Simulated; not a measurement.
**Worked sum: formation energy of the neutral P_Si in Si (diamond, Fd-3m)**

We look at the formation energy of the neutral P_Si in Si (diamond, Fd-3m). Reaction: P (black phosphorus) + 63 Si (diamond) → cell A.

A: a supercell of 64 sites of Si (diamond, Fd-3m) with P on a Si site (4 Si at 2.35 Å); an odd number of electrons; spin state with PBE: no moments. P is a shallow donor: in so small a cell its extra electron spreads through the conduction band as in a metal, whereas an isolated neutral donor has spin 1/2.

The program with PAW potentials; structures come from PBE+D3(BJ) relaxations, nuclei static, no net charge. The program runs with its default PAW set. Other levels take these structures. The lattices are those relaxed with PBE+D3(BJ), so at other levels the solids can be strained, which adds to the spread. Larger cells are relaxed from a start prepared with the learned potential CHGNet till forces fall under 0.03 eV/Å, which some starts already meet. A dispersion term (D3(BJ), or D4 for r2SCAN) was computed beside these levels and is taken off wherever the name lacks it. The PAW files were made for PBE and serve at the other functionals too. Space groups of crystals are read within 0.01 Å. Mesh and cell size may move defect energies by 0.1 eV or more.

Total energies of the cells in eV, at zero smearing width. They compare only within one column; the weights balance every element.

```tsv
cell	atoms	weight	PBE	PBEsol
A: Si:P_Si	64	+1	-40811.22194	-39893.86140
P (black phosphorus)	4	−1/4	-3022.56607	-2960.14376
Si (diamond)	64	−63/64	-40691.41874	-39775.32534
```

PBE: (-40811.22194) − 1/4 × (-3022.56607) − 63/64 × (-40691.41874) = 0.035 eV.

PBEsol: (-39893.86140) − 1/4 × (-2960.14376) − 63/64 × (-39775.32534) = 0.010 eV.
